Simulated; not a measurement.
# Pressure series in CaTiO3

The parent structure is the tetragonal high-temperature phase of CaTiO3 (space group I4/mcm, No. 140; a = 5.339 Å, c = 7.755 Å), not the orthorhombic Pnma phase that is stable at room temperature.

Cell and atoms are relaxed at each pressure.

The values are results of PBEsol, scalar-relativistic without spin-orbit coupling, not measurements.

Notes on the quantities. band gap: an upper bound in every row, since the band edges are taken from sampled k-points.

```tsv
change	band gap	c/a ratio	lattice parameter a
base	2.38 eV	1.453	5.339 Å
pressure −2 GPa	2.34 eV	1.450	5.362 Å
pressure −1 GPa	2.36 eV	1.451	5.350 Å
pressure 0.3 GPa	2.38 eV	1.453	5.336 Å
pressure 0.7 GPa	2.39 eV	1.453	5.331 Å
pressure 1.5 GPa	2.40 eV	1.455	5.322 Å
pressure 3 GPa	2.41 eV	1.456	5.306 Å
pressure 5 GPa	2.42 eV	1.459	5.285 Å
pressure 7.5 GPa	2.44 eV	1.462	5.260 Å
```

Load acts through the strain it causes; cell and atoms are relaxed under it. No phonon test of stability was made. Competing high-pressure phases were not computed. All final runs are without spin polarisation.
